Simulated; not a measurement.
Consider the energy of one form of Ru over another. The value is E(A) − E(B), in meV per atom.

A: Ru (bcc, Im-3m), 1 atom in the cell; this is a structure built by hand that this text hasn't matched to a measured one; spin state with PBE: run without spin, k-point mesh 28×28×28 on the run's own vectors.
```
CELL_PARAMETERS angstrom
     -1.52754     1.52754     1.52754
      1.52754    -1.52754     1.52754
      1.52754     1.52754    -1.52754
ATOMIC_POSITIONS crystal
  Ru 0.00000 0.00000 0.00000
```

B: Ru (hcp, P6₃/mmc), 2 atoms in the cell; spin state with PBE: run without spin, k-point mesh 30×30×14 on the run's own vectors.
```
Ru
1.0
    2.72164     0.00000     0.00000
   -1.36082     2.35701     0.00000
    0.00000     0.00000     4.29372
Ru
2
Direct
  0.33333   0.66667   0.25000
  0.66667   0.33333   0.75000
```

Computed with an electronic-structure code (plane waves, PAW), its PAW set soft_1, cutoff 420 eV. The structures are at rest with PBE. Neutral cells; Fermi-Dirac smearing of at most 0.10 eV in the solids, energies taken to zero width. A dispersion term (D3(BJ), or D4 for r2SCAN) was computed beside these levels and is taken off wherever the name lacks it. Space groups of crystals are read within 0.01 Å. Nuclei at rest; no vibrational terms. No phonons were computed, so the higher form may be unstable once its symmetry is let go.

**Question.** What value does PBE give?

**Answer.** 628 meV/atom for A less B, so Ru (hcp, P6₃/mmc) (B) lies lower.

The program is a quantum-chemistry and plane-wave code.
